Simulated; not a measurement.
Given:

```xyz
2
Lattice="0.0000 3.2291 3.2291 3.2291 0.0000 3.2291 3.2291 3.2291 0.0000" Properties=species:S:1:pos:R:3 pbc="T T T"
In     0.0000     0.0000     0.0000
Sb     1.6146     1.6146     1.6146
```

Level of theory: PBE with spin-orbit coupling, rigid bands (plane waves, PAW). Condition of this run: hydrostatic pressure of 1.3 GPa (compression positive) (the target of the relaxation). Geometry: cell and atoms relaxed with PBEsol, then loaded as said.

Q: Is this a good metal at this level?

A: No. No gap shows, but r2SCAN opens one on the same cell, so the missing gap may be the functional's error (that test had no spin-orbit coupling). N(E_F) = 0.0032 states/eV a cell at 300 K and the Drude plasma energy along the best axis is 0.152 eV, far under that of a simple or noble metal, which is several eV or more. Both small values are rough, as they rest on a 12×12×12 k-mesh and a broadening of 0.025 eV.
